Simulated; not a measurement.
Base system: AgI in the rock salt structure (space group Fm-3m, No. 225; a = 6.031 Å; a model cell, its experimental status unchecked).

One thing is altered: a hydrostatic pressure of 0.7 GPa.

Levels (PAW): PBE-D3(BJ) (420 eV, no spin-orbit coupling); PBE+SOC (420 eV, with spin-orbit coupling).

The geometry is relaxed with PBE-D3(BJ).

| Item | Result |
|---|---|
| PBE-D3(BJ) electron mass | 0.44 mₑ along k, 0.22 mₑ across (at X) |
| PBE-D3(BJ) lowest conduction level above the VBM at special points | X 0.51 eV; Γ 1.08 eV; U 2.02 eV; K 2.02 eV |

### Question
What does PBE+SOC give at this geometry for the electron mass, lowest conduction level above the VBM at special points and hole mass?

### Answer
The electron mass becomes 0.45 mₑ along k, 0.22 mₑ across (at X) (PBE-D3(BJ): 0.44 mₑ along k, 0.22 mₑ across (at X)); the lowest conduction level above the VBM at special points becomes X 0.27 eV; Γ 0.84 eV; U 1.77 eV; K 1.77 eV (PBE-D3(BJ): X 0.51 eV; Γ 1.08 eV; U 2.02 eV; K 2.02 eV); the hole mass is 0.94 mₑ along k, 0.26 mₑ across (at L).

Single points use the geometry relaxed with PBE-D3(BJ). The spin-orbit shifts are approximate. Spin-orbit coupling, missing from the scalar runs, can matter with I. The levels and masses belong to the bands next to the band gap. Load acts through the strain it causes; cell and atoms are relaxed under it. Effective masses come from finite differences of ±0.01 Å⁻¹. Along k means along the line from Γ to the band edge. No phonon test of stability was made. The base started in Pnma and relaxed to Fm-3m at this level. This is not the structure that AgI has at room temperature and ambient pressure.
